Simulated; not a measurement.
Unnamed-code run on a sheet of TiSe2 (3 atoms in the cell): self-consistent single point.

Method: PBE, PAW files (plane waves; the unnamed code).

The change in words: lattice scaled in the plane by 0.98. Reference geometry:
```
TiSe2
1.0
    3.61602     0.00000     0.00000
   -1.80801     3.13156     0.00000
    0.00000     0.00000    16.94002
Ti Se
1 2
Direct
  0.01878   0.00239   0.49714
  0.34352   0.64962   0.58734
  0.63770   0.34799   0.41552
```

Reference input (self-consistent single point, DFT, PBE, plane waves, PAW files): basis.ecutwfc = 420 eV; kpoints.mp_grid.grid = 6 6 1; hamiltonian.xc = pbe; hamiltonian.pseudopotentials = {kind: paw} (the program's default PAW files); scf.occupations.method = gaussian; scf.occupations.width = 0.05 eV. This run's input differs from it in these lines:

Unnamed-code input:
```diff
@@ -2,9 +2,9 @@
   lattice:
-    - [3.616017, 0.000000, 0.000000]
-    - [-1.808009, 3.131563, 0.000000]
+    - [3.543697, 0.000000, 0.000000]
+    - [-1.771849, 3.068932, 0.000000]
     - [0.000000, 0.000000, 16.940023]
   atoms:
-    - { symbol: Ti, position_ang: [0.063595, 0.007497, 8.421614] }
-    - { symbol: Se, position_ang: [0.067643, 2.034323, 9.949587] }
-    - { symbol: Se, position_ang: [1.676772, 1.089746, 7.038834] }
+    - { symbol: Ti, position_ang: [0.062323, 0.007347, 8.421614] }
+    - { symbol: Se, position_ang: [0.066290, 1.993637, 9.949587] }
+    - { symbol: Se, position_ang: [1.643237, 1.067952, 7.038834] }
 basis:
```

Output (repeated stretches shortened):

```
SCF iter   1: F=—  HF=-13441.477395 eV  |F-HF|=—  |Δ(HF+E_count)|=         —  Δρ=3.01e-2  dr2=2.08e0  ethr=3.10e-3  ⟨swp⟩=8.2  Hψ=2571  notcnv=0
all-band conjugate gradients solve this SCF's bands
preconditioner: auto → Resta (q_TF=auto, 2.149 Å⁻¹)
SCF iter   2: F=—  HF=-13441.207462 eV  |F-HF|=—  |Δ(HF+E_count)|=   2.70e-1  Δρ=2.25e-2  dr2=2.15e0  ethr=3.10e-3  ⟨swp⟩=3.0  Hψ=1083  notcnv=0  defer=18
   [... lines left out ...]
SCF iter   5: F=—  HF=-13440.957025 eV  |F-HF|=—  |Δ(HF+E_count)|=   2.02e-3  Δρ=3.50e-4  dr2=1.54e-4  ethr=5.44e-5  ⟨swp⟩=2.0  Hψ=751  notcnv=0  defer=15
SCF iter   6: F=—  HF=-13440.957130 eV  |F-HF|=—  |Δ(HF+E_count)|=   1.05e-4  Δρ=1.04e-4  dr2=4.61e-5  ethr=3.49e-7  ⟨swp⟩=3.8  Hψ=1022  notcnv=0  defer=15
SCF iter   7: F=—  HF=-13440.957140 eV  |F-HF|=—  |Δ(HF+E_count)|=   1.09e-5  Δρ=2.97e-5  dr2=2.22e-6  ethr=1.05e-7  ⟨swp⟩=2.0  Hψ=660  notcnv=0  defer=15
SCF iter   8: F=-13440.957141 eV  HF=-13440.957141 eV  |F-HF|=1.38e-7  |Δ(HF+E_count)|=   3.59e-7  Δρ=7.61e-6  dr2=8.80e-8  ethr=2.27e-10  ⟨swp⟩=9.5  Hψ=2896  notcnv=0
SCF 1 converged in 8 iterations: F = -13440.957141 eV  dr2 = 8.80e-8
Free energy (F): -13440.957141 eV
Internal energy: -13440.955069 eV  (E = F + TS)
E sigma→0 (E₀):  -13440.956105 eV
Entropy (-TS):   -0.002071 eV (-0.690 meV/atom)
Fermi energy:    -0.104028 eV
--- Forces (eV/Å), atoms counted from 1 ---
  atom   1  Ti    -0.51376047    -0.15468144     1.17991631
  atom   2  Se    -0.44706533     0.30041525     0.61121593
  atom   3  Se     0.96084841    -0.14572061    -1.79117733
--- Stress (GPa, compression-positive) ---
        1.408059       0.930832      -1.749598
        0.930832       1.967468       0.574462
       -1.749598       0.574462       2.965685
  P = ⅓ Tr σ = 2.1137 GPa (21.137 kbar)
  The stress holds the Pulay correction. Without it, at fixed plane waves, as pw.x and ABINIT print it: P = 2.1053 GPa
```

The run converged in 8 iterations. Against the reference run the free energy rises by 15.7 meV/atom and the largest force goes from 1.525 to 2.038 eV/Å.

The starting cell was generated: these elements placed on a structure prototype, without a prior relaxation; it need not be a known phase or ordering of this composition. Its atoms were displaced at random. For this run, on top of that: lattice scaled in the plane by 0.98. Spin polarisation is off, so a magnetic state, if there is one, cannot be reached. Forces in this geometry exceed 1 eV/Å.
